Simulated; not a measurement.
Output of an unnamed-code run (abridged):

```
WARN basis.ecutwfc = 420 eV, the default
WARN dft: RAYON_NUM_THREADS=1 ignored (pool sized by the plan → 1); use --threads N
Pseudopotentials: kind: paw
Pseudopotential: Cr, paw, valence charge 14
Pseudopotential: B, paw, valence charge 3
Crystal: 16 atoms, lattice volume = 146.895 Å³
Basis set: ecut = 420 eV, 2897 PW (Γ), exchange–correlation on 90×90×90 points (8 copies of the dense FFT grid, shifted against one another)
Bands: 113, of which v1, the nominal top of the filled ones, is band 79 counted from 1 (78 counted from 0)
Symmetry: 16 space group operations
Space group: I4/mcm (ITA 140), of the structure as read, at distance tolerance 5.3e-5 Å
Magnetic group: BNS 140.541 (UNI 1201), of the structure as read, at distance tolerance 5.3e-5 Å
k-points: 18 of 125
PAW frozen core: Cr, regenerated for the run's functional, and the local potential with it
PAW frozen core: B, regenerated for the run's functional, and the local potential with it
Initial density: superposition of atomic densities (chi_scale 0.1, normalization cell)
Starting moments: Σ|m| = 30 μB on 10 of 16 sites
Initial wavefunctions: pseudopotential atomic-orbital guess
Eigensolver: davidson
Functional: x = pbesol(κ = 0.804, μ = 0.12345679012345678), c = pbesol(β = 0.046)
SCF iter   1: F=—  HF=-34466.132243 eV  |F-HF|=—  |Δ(HF+E_count)|=         —  Δρ=3.24e-1 (↑3.24e-1 ↓1.03e-1)  dr2=1.38e2  dr2_m=4.90e1  M=2.874 μB ∫|m|=3.440 μB  β_m=0.30  ethr=3.10e-3  ⟨swp⟩=5.6  Hψ=13327  notcnv=0  defer=28
Mixer restart at iter 1: flushing history
all-band conjugate gradients solve this SCF's bands
preconditioner: auto → Kerker (q_TF=auto, 2.762 Å⁻¹)
spin=Collinear: Kerker preconditioning applied to the charge; magnetization (m = ρ↑ − ρ↓) channel mixes plain (no charge-response kernel on spin).
SCF iter   2: F=—  HF=-34429.717651 eV  |F-HF|=—  |Δ(HF+E_count)|=    3.64e1  Δρ=1.94e-1 (↑1.94e-1 ↓8.73e-2)  dr2=3.80e1  dr2_m=2.35e1  M=2.960 μB ∫|m|=3.396 μB  β_m=0.50  ethr=3.10e-3  ⟨swp⟩=3.0  Hψ=8788  notcnv=0  defer=585
   [... lines left out ...]
SCF iter  10: F=—  HF=-34415.072001 eV  |F-HF|=—  |Δ(HF+E_count)|=   3.69e-6  Δρ=3.05e-5 (↑3.05e-5 ↓2.86e-5)  dr2=1.91e-7  dr2_m=1.11e-6  M=0.002 μB ∫|m|=0.002 μB  β_m=0.98  ethr=1.03e-8  ⟨swp⟩=2.0  Hψ=5254  notcnv=0  defer=500
SCF iter  11: F=—  HF=-34415.072001 eV  |F-HF|=—  |Δ(HF+E_count)|=   1.16e-7  Δρ=1.03e-5 (↑7.96e-6 ↓1.03e-5)  dr2=6.30e-7  dr2_m=2.59e-9  M=-0.000 μB ∫|m|=0.000 μB  β_m=0.99  ethr=1.21e-10  ⟨swp⟩=2.5  Hψ=6373  notcnv=0  defer=500
SCF iter  12: F=—  HF=-34415.072001 eV  |F-HF|=—  |Δ(HF+E_count)|=   5.35e-9  Δρ=2.19e-6 (↑8.01e-7 ↓2.19e-6)  dr2=1.47e-8  dr2_m=1.40e-9  M=0.000 μB ∫|m|=0.000 μB  β_m=1.00  ethr=1.21e-10  ⟨swp⟩=2.0  Hψ=5818  notcnv=0  defer=500
SCF iter  13: F=-34415.072001 eV  HF=-34415.072001 eV  |F-HF|=8.51e-8  |Δ(HF+E_count)|=   3.22e-9  Δρ=3.35e-6 (↑3.35e-6 ↓3.07e-6)  dr2=8.87e-8  dr2_m=3.54e-11  M=-0.000 μB ∫|m|=0.000 μB  ethr=9.29e-12  ⟨swp⟩=8.1  Hψ=15114  notcnv=0
SCF 1 converged in 13 iterations: F = -34415.072001 eV  dr2 = 8.87e-8
WARN: the starting moments were not kept: the SCF closed with an absolute magnetisation of 2.9e-5 μB, where they sum to 30 μB in size (10 sites) …
SCF converged after 13 iterations
Magnetization: -0.0000 μB (79.0000 up, 79.0000 down)
Absolute magnetization: 0.0000 μB (∫|ρ↑−ρ↓|, with the PAW one-centre terms)
Spin contamination: 0.0000 ħ² per cell (⟨S²⟩ above its minimum at these occupations)
Per-site moments (μB) at R_I (Å): [(-9.46671739969282e-6, 0.8856290262449764), (-9.466717399478565e-6, 0.8856290262449764), (2.988918187498447e-7, 0.8815102868106047), (2.9889181893842423e-7, 0.881510286810605), (2.9889181886757135e-7, [...]
Free energy (F): -34415.072001 eV
Harris-Foulkes:  -34415.072001 eV  (|F-HF|=8.51e-8)
Internal energy: -34414.952417 eV  (E = F + TS)
E sigma→0 (E₀):  -34415.012209 eV
Entropy (-TS):   -0.119584 eV (-7.474 meV/atom)
Fermi energy:    18.339042 eV
--- Per-component energies (eV) ---
  E_band       = -1412.300741
  E_kinetic    = 3736.115549
  E_local      = -12838.057079  (includes V_loc(G=0)·N_el)
  E_nonlocal   = 862.209482
  E_hartree    = 5623.294273
  E_xc         = -1592.838001
  E_vxc        = -2024.075027  (∫ρ·V_xc dr)
  E_paw        = -12118.551316  (= ΣΔE_a)
  E_vpaw       = -2395.083881  (= ΣTr[D̂ρ^β])
  E_aug_tail   = 0.003490  (compensation charges beyond the density's cutoff)
  E_ewald      = -18088.817077
  E_core_change = 1.688261  (= ΣΔE_core)
  E_smearing   = -0.119584  (= −TS)
  E_closure    = -0.000000  (closes the sum)
   [... lines left out ...]
  max |Σ_I F_I| component: 3.33e-16 eV/Å
--- Stress (GPa, compression-positive) ---
       -3.919735       0.000000       0.000000
        0.000000      -3.919735       0.000000
        0.000000       0.000000     -15.209833
  P = ⅓ Tr σ = -7.6831 GPa (-76.831 kbar)
  The stress holds the Pulay correction. Without it, at fixed plane waves, as pw.x and ABINIT print it: P = -7.8374 GPa
--- Band table (eV; the first three rows and the last of 36) ---
  k-point 0 ↑: bands = ["-53.3852", "-53.2818", "-53.2715", "-53.2652", "-53.2652", "-53.2607", "-53.2398", "-53.2303", "-53.2303", "-53.1960", "-25.1019", "-25.0704", "-25.0551", "-25.0551", "-25.0320", "-24.9938", "-24.9370", "-24.9370", [...]
  k-point 1 ↑: bands = ["-53.3712", "-53.2903", "-53.2832", "-53.2687", "-53.2672", "-53.2652", "-53.2431", "-53.2397", "-53.2013", "-53.1959", "-25.0841", "-25.0745", "-25.0530", "-25.0310", "-25.0161", "-25.0146", "-24.9544", "-24.9534", [...]
  k-point 2 ↑: bands = ["-53.3354", "-53.3072", "-53.2966", "-53.2892", "-53.2653", "-53.2653", "-53.2632", "-53.2266", "-53.1964", "-53.1809", "-25.0949", "-25.0526", "-25.0345", "-25.0184", "-24.9920", "-24.9840", "-24.9673", "-24.9643", [...]
  k-point 17 ↓: bands = ["-53.3349", "-53.3316", "-53.2958", "-53.2768", "-53.2712", "-53.2580", "-53.2278", "-53.2261", "-53.2259", "-53.1779", "-25.0774", "-25.0565", "-25.0536", "-25.0495", "-25.0333", "-25.0250", "-24.9988", "-24.9541", [...]
```

The structure:

```
CELL_PARAMETERS angstrom
     -2.68500     2.68500     5.09400
      2.68500    -2.68500     5.09400
      2.68500     2.68500    -5.09400
ATOMIC_POSITIONS crystal
  Cr 0.00000 0.00000 0.00000
  Cr 0.50000 0.50000 0.00000
  Cr 0.81000 0.31000 0.82800
  Cr 0.31000 0.48200 0.50000
  Cr 0.48200 0.98200 0.17200
  Cr 0.98200 0.81000 0.50000
  Cr 0.69000 0.51800 0.50000
  Cr 0.19000 0.69000 0.17200
  Cr 0.01800 0.19000 0.50000
  Cr 0.51800 0.01800 0.82800
  B  0.25000 0.25000 0.00000
  B  0.75000 0.75000 0.00000
  B  0.88200 0.38200 0.26400
  B  0.38200 0.11800 0.50000
  B  0.11800 0.61800 0.73600
  B  0.61800 0.88200 0.50000
```
Moments meant for the start (each program seeds them in its own way; μB, in the order of the atoms Cr Cr Cr Cr Cr Cr Cr Cr Cr Cr B B B B B B): 3.0 3.0 3.0 3.0 3.0 3.0 3.0 3.0 3.0 3.0 0.0 0.0 0.0 0.0 0.0 0.0.

**Question.** Write an input that gives this output.

**Answer.** Other spellings and defaults could give the same log, and not every line can be read from it. The input that was run (DFT, PBEsol, plane waves, default PAW files made with PBE):

Unnamed-code input:
```yaml
# Cr5B3
crystal:
  lattice:
    - [-2.685000, 2.685000, 5.094000]
    - [2.685000, -2.685000, 5.094000]
    - [2.685000, 2.685000, -5.094000]
  atoms:
    - { symbol: Cr, position: [0.000000, 0.000000, 0.000000], spin: 3.0 }
    - { symbol: Cr, position: [0.500000, 0.500000, 0.000000], spin: 3.0 }
    - { symbol: Cr, position: [0.810000, 0.310000, 0.828000], spin: 3.0 }
    - { symbol: Cr, position: [0.310000, 0.482000, 0.500000], spin: 3.0 }
    - { symbol: Cr, position: [0.482000, 0.982000, 0.172000], spin: 3.0 }
    - { symbol: Cr, position: [0.982000, 0.810000, 0.500000], spin: 3.0 }
    - { symbol: Cr, position: [0.690000, 0.518000, 0.500000], spin: 3.0 }
    - { symbol: Cr, position: [0.190000, 0.690000, 0.172000], spin: 3.0 }
    - { symbol: Cr, position: [0.018000, 0.190000, 0.500000], spin: 3.0 }
    - { symbol: Cr, position: [0.518000, 0.018000, 0.828000], spin: 3.0 }
    - { symbol: B, position: [0.250000, 0.250000, 0.000000] }
    - { symbol: B, position: [0.750000, 0.750000, 0.000000] }
    - { symbol: B, position: [0.882000, 0.382000, 0.264000] }
    - { symbol: B, position: [0.382000, 0.118000, 0.500000] }
    - { symbol: B, position: [0.118000, 0.618000, 0.736000] }
    - { symbol: B, position: [0.618000, 0.882000, 0.500000] }
kpoints:
  mp_grid:
    grid: [5, 5, 5]
hamiltonian:
  xc: pbesol
  pseudopotentials:
    kind: paw
magnetization:
  spin_polarized: true
scf:
  occupations:
    method: fermi_dirac
    width: 0.05
output:
  forces: true
  eigenvalues: true
  stress: true
```

The starting cell comes from a database of published, mostly measured structures (it also holds non-ambient and calculated ones), without a prior relaxation at this level. The starting moments vanished: the run ended non-magnetic, which need not be the lowest state. The program warned that a starting moment was not kept. With a pressure of about -8 GPa the cell is away from its equilibrium volume at this level. The unnamed code's pressure includes its estimate of the finite-basis (Pulay) stress.

The unnamed code is a first-principles code.
